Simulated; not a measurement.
Structure of amorphous Si$_{33}$N$_{40}$ (periodic cell): The frame is taken from the quench, at a set temperature of 300 K (mean kinetic temperature of the stretch 328 K), run with the CHGNet potential and a short-range wall. N atoms were pushed apart under 1.9 Å during the dynamics, to hinder bonds among them. The volume is set by the preparation, not predicted. It is a model cell: composition and starting density were chosen by hand, and all elements were melted together. Formal charges leave 12 electrons over. The stretch lasted under a few ps.

```yaml
crystal:
  lattice:
    - [9.43830, 0.00000, 0.00000]
    - [0.00000, 9.43830, 0.00000]
    - [0.00000, 0.00000, 9.43830]
  atoms:
    - { symbol: Si, position: [0.12835, 0.25393, 0.50198] }
    - { symbol: Si, position: [0.07608, 0.90171, 0.94561] }
    - { symbol: Si, position: [0.00671, 0.72478, 0.20413] }
    - { symbol: Si, position: [0.22392, 0.06645, 0.74884] }
    - { symbol: Si, position: [0.61718, 0.15982, 0.71921] }
    - { symbol: Si, position: [0.02410, 0.43000, 0.03884] }
    - { symbol: Si, position: [0.49572, 0.51897, 0.32532] }
    - { symbol: Si, position: [0.12256, 0.63842, 0.79653] }
    - { symbol: Si, position: [0.55858, 0.03039, 0.03215] }
    - { symbol: Si, position: [0.80269, 0.78247, 0.46101] }
    - { symbol: Si, position: [0.30688, 0.12513, 0.98718] }
    - { symbol: Si, position: [0.25907, 0.35846, 0.78865] }
    - { symbol: Si, position: [0.92752, 0.04648, 0.65625] }
    - { symbol: Si, position: [0.57982, 0.62850, 0.79975] }
    - { symbol: Si, position: [0.01224, 0.16229, 0.08563] }
    - { symbol: Si, position: [0.83479, 0.92214, 0.16880] }
    - { symbol: Si, position: [0.30812, 0.76466, 0.34230] }
    - { symbol: Si, position: [0.54243, 0.36933, 0.63848] }
    - { symbol: Si, position: [0.57777, 0.77324, 0.24760] }
    - { symbol: Si, position: [0.51979, 0.95295, 0.47639] }
    - { symbol: Si, position: [0.81464, 0.51156, 0.29982] }
    - { symbol: Si, position: [0.53304, 0.87185, 0.77321] }
    - { symbol: Si, position: [0.22828, 0.36390, 0.27276] }
    - { symbol: Si, position: [0.64178, 0.25954, 0.39183] }
    - { symbol: Si, position: [0.35375, 0.62370, 0.60493] }
    - { symbol: Si, position: [0.84175, 0.51035, 0.66945] }
    - { symbol: Si, position: [0.77980, 0.25929, 0.87624] }
    - { symbol: Si, position: [0.36478, 0.77101, 0.99915] }
    - { symbol: Si, position: [0.87431, 0.16297, 0.37494] }
    - { symbol: Si, position: [0.37671, 0.08549, 0.31260] }
    - { symbol: Si, position: [0.36719, 0.47029, 0.00897] }
    - { symbol: Si, position: [0.08612, 0.58038, 0.46750] }
    - { symbol: Si, position: [0.84905, 0.80853, 0.76238] }
    - { symbol: N, position: [0.14698, 0.04491, 0.03632] }
    - { symbol: N, position: [0.38916, 0.45344, 0.69501] }
    - { symbol: N, position: [0.17204, 0.63604, 0.61583] }
    - { symbol: N, position: [0.93959, 0.64507, 0.77414] }
    - { symbol: N, position: [0.65334, 0.13587, 0.92358] }
    - { symbol: N, position: [0.54581, 0.10606, 0.37707] }
    - { symbol: N, position: [0.85302, 0.88274, 0.59234] }
    - { symbol: N, position: [0.40309, 0.76446, 0.18456] }
    - { symbol: N, position: [0.41152, 0.09067, 0.13072] }
    - { symbol: N, position: [0.66806, 0.49114, 0.72652] }
    - { symbol: N, position: [0.46415, 0.72961, 0.69102] }
    - { symbol: N, position: [0.92597, 0.27753, 0.97100] }
    - { symbol: N, position: [0.17315, 0.48796, 0.90621] }
    - { symbol: N, position: [0.80632, 0.17753, 0.70691] }
    - { symbol: N, position: [0.45390, 0.61576, 0.95559] }
    - { symbol: N, position: [0.88225, 0.81315, 0.30824] }
    - { symbol: N, position: [0.68108, 0.77950, 0.83974] }
    - { symbol: N, position: [0.87065, 0.59723, 0.48122] }
    - { symbol: N, position: [0.12094, 0.31708, 0.12761] }
    - { symbol: N, position: [0.39413, 0.63249, 0.43037] }
    - { symbol: N, position: [0.93874, 0.54966, 0.16485] }
    - { symbol: N, position: [0.34562, 0.92575, 0.40590] }
    - { symbol: N, position: [0.65130, 0.59118, 0.24960] }
    - { symbol: N, position: [0.15428, 0.24056, 0.68283] }
    - { symbol: N, position: [0.90672, 0.08933, 0.20601] }
    - { symbol: N, position: [0.99336, 0.12385, 0.49921] }
    - { symbol: N, position: [0.20306, 0.76826, 0.90439] }
    - { symbol: N, position: [0.45072, 0.93014, 0.92431] }
    - { symbol: N, position: [0.54366, 0.39116, 0.45181] }
    - { symbol: N, position: [0.25403, 0.20412, 0.36226] }
    - { symbol: N, position: [0.63022, 0.82523, 0.41362] }
    - { symbol: N, position: [0.96229, 0.94623, 0.81083] }
    - { symbol: N, position: [0.66156, 0.91115, 0.13700] }
    - { symbol: N, position: [0.12262, 0.41397, 0.42543] }
    - { symbol: N, position: [0.80888, 0.33055, 0.34729] }
    - { symbol: N, position: [0.13547, 0.70014, 0.33502] }
    - { symbol: N, position: [0.37362, 0.45393, 0.20028] }
    - { symbol: N, position: [0.54622, 0.00599, 0.64962] }
    - { symbol: N, position: [0.95580, 0.83195, 0.05652] }
    - { symbol: N, position: [0.35124, 0.30259, 0.93395] }
```

Calculation: PBE, scalar-relativistic without spin-orbit coupling (plane waves to 420 eV, PAW). Sampling: the zone centre alone; Fermi-Dirac width 0.02 eV; no spin polarisation.

**Question.** What static pressure (without the ions' kinetic part) does the frame have on this sampling and cutoff?

**Answer.** 4.78 GPa

**Question.** Which atoms bear the largest forces, and how large is the r.m.s. force component?

**Answer.** Si24 (5.23 eV/Å along [0.58, -0.77, 0.25]), Si19 (3.77 eV/Å along [0.76, 0.10, -0.64]), N52 (3.75 eV/Å along [0.40, -0.39, 0.83]), N68 (3.66 eV/Å along [-0.27, 0.79, -0.55]), Si26 (3.48 eV/Å along [0.90, -0.43, -0.04]), N57 (3.23 eV/Å along [0.76, 0.25, 0.60]), Si1 (3.19 eV/Å along [0.11, -0.99, 0.07]), Si32 (3.02 eV/Å along [-0.85, 0.51, 0.10]). The r.m.s. component is 1.18 eV/Å.
